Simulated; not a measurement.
Substrate model: beta-cristobalite SiO2(111) with single silanols, 2x2 cell, lowest Si atoms H-capped and held; cell 10.3 x 10.3 Å at 60°; in-plane lattice constant set by hand; about 7 Å thick over the host's atoms, 24 atoms held. Calculation: PBE-D3(BJ) (plane waves to 420 eV, PAW). Sampling: 1x1x1 k points. The slab states were run without spin polarisation. Results hold for this slab, coverage and mesh. All energies are electronic energies at 0 K, without vibrations. Each state was relaxed from one prepared geometry.

One NH3 a cell is brought to the surface left by an earlier step (SiCl4 exchanges a ligand with a surface O-H group and HCl forms), after HCl has left. Relaxed result near the molecule:

```
atom    x (Å)  y (Å)   z (Å)
------  -----  -----  ------
Si(12)  7.391  4.548   7.587
O(50)   7.645  4.161   9.167
H(53)   3.333  4.151   9.598
H(55)   9.382  8.150   9.543
Si(a0)  7.324  4.780  10.622
Cl(a2)  8.661  4.057  11.959
Cl(a3)  5.428  4.249  11.202
Cl(a4)  7.410  6.831  10.568
N(c0)   6.399  6.371  14.283
H(c1)   5.918  5.488  14.106
H(c2)   6.349  6.905  13.414
H(c3)   7.384  6.137  14.418
```

Task: What is the adsorption energy against the free NH3 and the slab before, and how much of it is dispersion?

Result: -0.08 eV (negative: bound); the D3 term gives -0.08 eV of it. Its closest contacts to the rest of the cell: H(c2)...Cl(a4) 3.04 Å, H(c1)...Cl(a3) 3.19 Å, H(c3)...Cl(a2) 3.46 Å.

The cristobalite slab is an idealised model of a hydroxylated silica surface, not a relaxed bulk phase.
